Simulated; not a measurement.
**Point defect V_Ag+V_Ag in fcc Ag**

All values below come from PBE, PAW (plane waves to 420 eV). Set-up: 32-site cell; 6×6×6 shifted k-points; start: the Ag site; Ag 2.93 Å away; not converged in cell size; the relaxation kept the symmetry of the starting site; relaxed from one start, so a lower configuration may exist.

Neighbours after relaxation, in Å: of the emptied site: Ag 2.89, Ag 2.89, Ag 2.89, Ag 2.89, Ag 2.90, Ag 2.90, Ag 2.90, Ag 2.90 (the shell may go on); of the emptied site: Ag 2.89, Ag 2.89, Ag 2.89, Ag 2.89, Ag 2.90, Ag 2.90, Ag 2.90, Ag 2.90 (the shell may go on).

Formation energies E_f are those of the neutral cell. Chemical conditions: host crystal and elements as references (Δμ(Ag) = 0.00 eV; only phases computed here count, gases as isolated molecules at 0 K). Reference phases: Ag: fcc Ag.

The name describes the start; the neighbours show where the atoms ended.

| charge | moment (μB) | point group | largest move off a lattice site (Å) | E_f, host crystal and elements as references (eV) |
|---|---|---|---|---|
| 0 | not spin-polarised | D2h | 0.05 | 1.59 |

Point groups are those of the whole cell at tolerances of 0.03 and 0.1 Å ("near" where only the looser one holds); none is given for unsettled states.

All states together cost very roughly 29 core-minutes.
